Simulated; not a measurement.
## A computed series for Cs2AgBiBr6: response to strain

The reference is Cs$_{2}$AgBiBr$_{6}$ (space group Fm-3m, No. 225; a = 11.187 Å).

Strains are applied to the cell and any free atomic positions relax.

The values are results of PBEsol (PAW; 420 eV plane waves; spin-orbit coupling left out), not measurements.

Notes on the quantities. energy relative to the base: free energy F.

| change | pressure | shortest interatomic distance | band gap | energy relative to the base | largest internal atomic displacement |
|---|---|---|---|---|---|
| base | 0.00 GPa | 2.753 Å | 1.10 eV | 0 meV/atom | – |
| isotropic strain −3.00 % | 3.13 GPa | 2.651 Å | 0.93 eV | +27 meV/atom | 0.020 Å |
| isotropic strain −2.25 % | 2.20 GPa | 2.675 Å | 0.97 eV | +15 meV/atom | 0.016 Å |
| isotropic strain −1.50 % | 1.37 GPa | 2.700 Å | 1.02 eV | +6.3 meV/atom | 0.011 Å |
| isotropic strain −0.75 % | 0.64 GPa | 2.726 Å | 1.06 eV | +1.5 meV/atom | – |

Spin-orbit coupling, missing from the scalar runs, can matter with Bi. Whether these cells are dynamically stable was not tested.
